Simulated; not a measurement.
## SiC, response to strain

Take SiC in the zinc blende structure (space group F-43m, No. 216; a = 4.3798 Å) as the base. Axes: x, y, z lie along the cube axes.

Strains are applied to the cell and any free atomic positions relax.

All numbers come from PBE, no spin-orbit coupling.

Candidates:
(a) tensor shear ε_xy = +1.71 %
(b) tensor shear ε_xy = +2.00 %
(c) tensor shear ε_xy = +0.29 %

Notes on the quantities. energy relative to the base: free energy F.

**Question.** Order them by energy relative to the base, lowest first.

**Answer.** (c) tensor shear ε_xy = +0.29 % (+0.3 meV/atom), (a) tensor shear ε_xy = +1.71 % (+9.2 meV/atom), (b) tensor shear ε_xy = +2.00 % (+13 meV/atom)

No phonon test of stability was made.
